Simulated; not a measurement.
N on the 1x1 (100) surface of rock-salt TiN (cut with top plane N + Ti), one in a 1x1 cell, energies for each (9.0 Å²). Energies are against ½ N2(g), without zero-point or thermal terms; each row is named by its start.

Host crystal: rock-salt TiN, a metal or without a clear band gap (PBE).

All values below come from PBE (plane waves to 420 eV, PAW).

Slab: 9 atoms with the adsorbate, 6.5 Å thick at the start under the adsorbate (thin: gaps and levels are the slab's own); k 10x10x1, smearing 0.1 eV, dipole-corrected; 4 atoms held, the rest relaxed; each run with such symmetry as its start has; spin-polarized for the two top starts only (the hollow and bridge starts ran without spin, so a moment there was not tried), no spin-orbit, no U, no dispersion correction.

A negative adsorption energy means that the adsorbate is more stable on the surface than in its reference. Starts that drift may end in the same place. Heights count from the host atoms within 0.3 Å of the top one.

| starting site | E_ads (eV) | height (Å) | nearest host atom (Å) | bonded to | Δ work function (eV) | lateral drift (Å) | moment (μB) |
|---|---|---|---|---|---|---|---|
| top N (the adsorbate paired with a surface N atom) | 1.67 | 0.92 | N 1.38 | N + 4 Ti | 2.81 | 0.0 | 0.0 |
| top Ti | 3.46 | 1.75 | Ti 1.75 | Ti | (withheld) | 0.0 | 1.1 |
| hollow N-N-Ti-Ti | (withheld) | 1.18 | Ti 1.91 | 2 Ti | 4.86 | 0.0 | – |
| bridge N-Ti (span 2.1 Å) (the adsorbate paired with a surface N atom) | 1.38 | 1.16 | N 1.38 | N + 3 Ti | 3.22 | 0.6 | – |

**Question.** What belongs in the gaps?

**Answer.** 
- top Ti, Δ work function (eV): 5.72
- hollow N-N-Ti-Ti, E_ads (eV): 2.79
